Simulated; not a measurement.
Start from IrO$_{2}$ in the rutile structure (space group P4_2/mnm, No. 136; a = 4.488 Å, c = 3.161 Å). Axes: x, y, z lie along a, b, c of the conventional cell.

Method: r2SCAN (plane waves to 500 eV, PAW, without spin-orbit coupling).

Strains are applied to the cell and any free atomic positions relax; under biaxial strain the out-of-plane vector relaxes too.

One change was made to it. Results:

The pressure (mean of the normal stresses, compression positive) goes from zero to -0.9 GPa; the shortest interatomic distance grows by 0.0034 Å (1.958 Å → 1.962 Å); the band gap is still zero.

Task: What was done to the base?
A. biaxial strain +1.27 %, plane normal [001], relaxed out of plane
B. biaxial strain +0.27 %, plane normal [001], relaxed out of plane
C. strain tensor (xx, yy, zz, yz, xz, xy) = (−0.10, +0.26, −0.50, +0.96, +0.78, −0.92) %
D. biaxial strain +1.60 %, plane normal [001], relaxed out of plane

Result: B, biaxial strain +0.27 %, plane normal [001], relaxed out of plane. For comparison, the pressure in the other runs: biaxial strain +1.27 %, plane normal [001], relaxed out of plane gives -3.9 GPa; strain tensor (xx, yy, zz, yz, xz, xy) = (−0.10, +0.26, −0.50, +0.96, +0.78, −0.92) % gives 1.5 GPa; biaxial strain +1.60 %, plane normal [001], relaxed out of plane gives -4.8 GPa.

Without a gap, meshes like the base's 11×11×15 leave anisotropic stresses uncertain by several tenths of a GPa, and small strain energies with them. No phonon test of stability was made. No Hubbard U is applied, and correlation can decide whether such a compound is a metal. All final runs are without spin polarisation.

The program is a quantum-chemistry and plane-wave code.
